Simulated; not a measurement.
# MoSe2 (1×1) on ZnO-ML (1×1), started at parallel, no shift (MoSe2 trigonal-prismatic (1H); facing Se atop O, held by symmetry; ZnO-ML a predicted or substrate-bound sheet, here free; layers strained to one cell)

Levels used, each named beside its values: PBE+D3(BJ) (plane waves to 420 eV, PAW); HSE06 (plane waves to 420 eV, PAW). Geometries and values that name no level are of the first. Spin–orbit coupling is left out; the runs are not spin-polarised; PBE gaps are too small against experiment. Its k-point mesh 12×12×1, Fermi–Dirac width 0.01 eV. HSE06 ran on meshes of its own (9×9×1); its edges and gaps are taken over the mesh and over extra points off it, mostly where PBE has its edges. A dipole correction is on.

```
Property                                                                                                                                    Result
---------------------------------------------------------------------------------------------------  ---------------------------------------------
gap between facing atomic planes                                                                                                            3.37 Å
step of the vacuum level across the stack (top less bottom)                                                                               -0.01 eV
in-plane strain of MoSe2 against the same sheet relaxed alone                                                                               -0.3 %
interaction energy of the frozen layers                                                                                               -20.2 meV/Å²
interaction energy without the D3 term at this geometry                                                                                +3.0 meV/Å²
PBE gap over the mesh and listed points off it                                                       1.57 eV, indirect (lowest direct gap 1.59 eV)
valence and conduction edges under the vacuum level of the lower face                                                             5.28 and 3.71 eV
HSE06 gap at the same geometry                                                                                                             2.06 eV
valence and conduction offsets, upper less lower, from the shift of the potential inside the sheets                             +0.02 and -0.06 eV
pair of offsets from the separate layers' vacuum levels                                                                         -0.19 and -0.27 eV
```

```xyz
5
Lattice="3.2711 0.0000 0.0000 -1.6356 2.8329 0.0000 0.0000 0.0000 24.6900" Properties=species:S:1:pos:R:3 pbc="T T T"
Zn     0.0000     1.8886     8.9913
O      1.6356     0.9443     8.9597
Se     1.6356     0.9443    12.3577
Mo     0.0000     1.8886    14.0363
Se     1.6356     0.9443    15.7149
```
